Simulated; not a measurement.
Start of a relaxation of Au-slab on TiB2(0001), Ti-ended-slab (a run towards one local minimum of the spacing) (facing atoms over hollows or bridges; layers strained to one cell):

```xyz
11
Lattice="2.9882 0.0000 0.0000 -1.4941 2.5879 0.0000 0.0000 0.0000 33.7710" Properties=species:S:1:pos:R:3 pbc="T T T"
Ti     0.0000     0.0000     9.0000
Ti     0.0000     0.0000    12.2100
Ti     0.0000     0.0000    15.4200
B      0.0000     1.7252    10.6050
B      1.4941     0.8626    10.6050
B      0.0000     1.7252    13.8150
B      1.4941     0.8626    13.8150
Au     1.4941     0.8626    17.6700
Au     0.0000     0.0000    20.0371
Au     0.0000     1.7252    22.4043
Au     1.4941     0.8626    24.7714
```

All values below come from PBE+D3(BJ) (plane waves to 420 eV, PAW). Scalar-relativistic, without spin–orbit coupling; the runs are not spin-polarised. Its k-point mesh 18×18×1, Fermi–Dirac width 0.05 eV. A dipole correction is on.

Held fixed: the whole cell; x and y of atoms 10, 11 are held; free forces relaxed under 0.012 eV/Å.

**Question.** What does it relax into, and how much energy is released?

**Answer.** The energy falls by 0.099 eV, and the end has space group P3m1, which the start had and the run cannot lower; the largest move of an atom within the cell is 0.235 Å (Au11).

```xyz
11
Lattice="2.9882 0.0000 0.0000 -1.4941 2.5879 0.0000 0.0000 0.0000 33.7710" Properties=species:S:1:pos:R:3 pbc="T T T"
Ti     0.0000     0.0000     9.1439
Ti     0.0000     0.0000    12.2966
Ti     0.0000     0.0000    15.4425
B      0.0000     1.7252    10.6863
B      1.4941     0.8626    10.6818
B      0.0000     1.7252    13.9093
B      1.4941     0.8626    13.8929
Au     1.4941     0.8626    17.5919
Au     0.0000     0.0000    19.9446
Au     0.0000     1.7252    22.2264
Au     1.4941     0.8626    24.5364
```
